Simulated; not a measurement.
**PBE against PBEsol: hypothetical Pm-3n GaAs, pressure 7.5 GPa**

Base system: GaAs (space group Pm-3n, No. 223; a = 7.087 Å; a hypothetical phase, not in the database extracts checked).

(Cell as relaxed with PBE.)

Levels (PAW): PBE (420 eV, no spin-orbit coupling); PBEsol (420 eV, no SOC).

Each level relaxes its own structure.

```
base                      PBE    PBEsol
-------------------  --------  --------
volume per atom      29.66 Å³  28.37 Å³
lattice parameter a   7.087 Å   6.982 Å
band gap                 zero   0.28 eV
```

Perturbation: cell and atoms relaxed at a pressure of 7.5 GPa.

```csv
quantity,PBE,PBEsol
gap character,"indirect, Γ → Γ–X (about two thirds along)","indirect, Γ → Γ–X (67 % along)"
volume per atom,26.23 Å³,25.39 Å³
```

They agree on the gap character: indirect, with the conduction-band minimum at about the same point between Γ and X. PBE's volume per atom lies 0.847 Å³ above PBEsol's (3.3 %). Neither level is exact; PBEsol is the comparison here, not a measurement.

Load acts through the strain it causes; cell and atoms are relaxed under it. Stability against distortions was not tested. No other phases were tried under pressure. The final runs are not spin-polarised. Gaps under 0.05 eV, about the width of the smearing, are given as zero. A zero or small gap of GaAs can be the functional's error rather than a property of the material.
